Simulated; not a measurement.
A periodic model of liquid or glassy (it is in mid-quench) Si₄₀O₂₀: The frame is taken from the quench, at a set temperature of 1440 K (mean kinetic temperature of the ramp that ends there 1769 K), run with the CHGNet potential and a short-range wall. O atoms were pushed apart under 1.9 Å during the dynamics, to hinder bonds among them. The volume is set by the preparation, not predicted. It is a model cell: composition and starting density were chosen by hand, and all elements were melted together. Formal charges leave 120 electrons over. Levels lie close to the Fermi energy in this frame, and no moments were tried. The stretch lasted under a few ps.

```xyz
60
Lattice="10.3576 0.0000 0.0000 0.0000 10.3576 0.0000 0.0000 0.0000 10.3576" Properties=species:S:1:pos:R:3 pbc="T T T"
Si     3.7071     1.0062     4.7890
Si     4.6674     5.5708     0.7423
Si     4.8635     9.1642     3.1359
Si     5.4706     3.6963     2.5738
Si     0.8602     4.7873     3.1454
Si     1.9518     9.8260     8.3016
Si     9.5612     1.7954     5.9064
Si     7.1182     7.0107     5.7258
Si    10.1621    10.1251     6.5989
Si     8.9861     8.7316     4.9908
Si     2.2926     8.5262     2.0143
Si     6.2499     0.2200     3.7273
Si     3.2833     1.7335     1.1202
Si     1.2719     5.7037     7.0884
Si     2.3902     5.8117     9.7848
Si     2.7845     2.4306     8.4898
Si     1.3157     1.6546     4.3127
Si     3.0415     9.2639     4.9795
Si     9.5802     6.8211     0.0120
Si     3.9162     9.7722     1.0853
Si     8.2738     8.8224     2.3653
Si     8.1933     6.3673     8.6907
Si     0.8859     3.6127     5.4513
Si     7.3850     1.2550     7.8844
Si     9.5904     7.0123     2.3174
Si     9.1090     0.9224     3.9227
Si     7.2509     3.6155     9.1415
Si     0.9677     7.4471     4.9507
Si     9.0347     3.9816     6.3140
Si     9.1233     0.0390     0.8300
Si     0.5583     2.4431     1.4136
Si     2.7344     8.3369     9.8000
Si     0.2216     8.7684     0.6665
Si     5.3038     2.2230     6.9747
Si     9.1908     4.1978     0.1823
Si     9.0012     4.9098     2.5277
Si     4.9809     8.7154     7.1402
Si     7.2748     3.9250     4.7044
Si     5.7839     6.2948     8.2946
Si     9.9528     4.7563     8.4324
O      5.0377     5.3924     2.4223
O      6.8709     5.5770     4.8207
O      4.7524     7.6524     8.3953
O      1.3006     7.1562     6.5111
O      2.4879     5.2943     8.2243
O      3.7374     2.0323     9.9162
O      5.6945     3.4184     4.3774
O      9.6358     7.1649     5.0818
O      1.8152     1.3848     1.7943
O      1.4247     8.8882     4.5959
O      3.2753     8.6569     6.4355
O      5.7694     6.1188    10.2356
O      1.7226     1.1451     8.6922
O      5.7729     1.0485     8.2509
O      1.4873     6.2432     4.0201
O      3.7686     2.1043     7.0977
O      5.4143     1.0161     5.3002
O      9.6729     1.1593     1.9028
O      5.4510     7.4541     6.0335
O      4.2863     2.6460     2.0398
```

These are PBE, scalar-relativistic without spin-orbit coupling (plane waves to 420 eV, PAW) values and carry that method's errors. Sampling: the zone centre alone; Fermi-Dirac width 0.1 eV; no spin polarisation. One k-point is coarse where levels lie close to the Fermi energy, as here: forces can move by some tenths of an eV/Å on a denser mesh.

### Question
What static pressure (without the ions' kinetic part) does the frame have on this sampling and cutoff?

### Answer
2.14 GPa

### Question
Give the forces on the atoms.

### Answer

```csv
atom,Fx,Fy,Fz
Si1,0.61,0.49,-0.76
Si2,-3.15,-1.17,3.27
Si3,-2.95,-2.73,-0.39
Si4,0.84,0.38,0.97
Si5,0.98,-0.45,0.85
Si6,-2.00,1.96,-1.21
Si7,-0.08,1.16,1.38
Si8,-1.88,-0.35,-0.02
Si9,0.27,-1.20,1.16
Si10,-2.37,0.21,-0.14
Si11,-0.80,-0.77,-0.61
Si12,2.93,3.23,1.67
Si13,2.75,-1.85,-0.64
Si14,0.29,-4.55,1.54
Si15,-0.48,0.64,1.57
Si16,-0.60,0.08,1.20
Si17,-0.26,-0.13,0.16
Si18,0.58,0.29,-1.36
Si19,0.53,-0.48,0.29
Si20,0.40,0.74,-0.57
Si21,-0.76,0.40,0.98
Si22,-0.56,-0.22,-1.35
Si23,0.40,1.57,0.03
Si24,0.97,0.72,0.92
Si25,-0.25,0.86,-0.18
Si26,-0.43,-1.47,-2.05
Si27,0.55,0.16,0.06
Si28,-2.72,-4.39,0.18
Si29,-0.28,-0.51,0.65
Si30,-1.96,0.19,-1.44
Si31,-1.54,0.47,0.97
Si32,0.33,-0.80,1.78
Si33,2.78,-0.74,-0.03
Si34,5.09,-0.73,-0.30
Si35,-0.27,-0.59,0.71
Si36,-1.10,-1.92,0.36
Si37,-0.76,0.03,-1.64
Si38,-0.77,1.92,-0.60
Si39,-0.30,-0.65,1.58
Si40,-0.75,0.61,-1.11
O41,-0.65,-1.21,-1.66
O42,0.73,1.37,1.01
O43,0.54,-0.74,0.89
O44,0.74,1.22,0.52
O45,0.41,1.18,-1.50
O46,-1.03,1.18,-0.36
O47,0.45,0.30,-2.11
O48,1.94,1.29,-0.93
O49,0.47,1.13,-1.33
O50,1.26,2.20,-0.58
O51,1.43,-0.19,1.58
O52,2.76,1.69,-2.91
O53,0.25,-1.89,-0.60
O54,0.02,0.14,-0.98
O55,0.39,-0.68,-0.84
O56,-4.08,-0.26,0.32
O57,-1.15,-0.29,0.36
O58,0.67,2.67,1.09
O59,2.15,-0.12,-0.47
O60,-0.60,0.61,0.61
```
(forces in eV/Å)
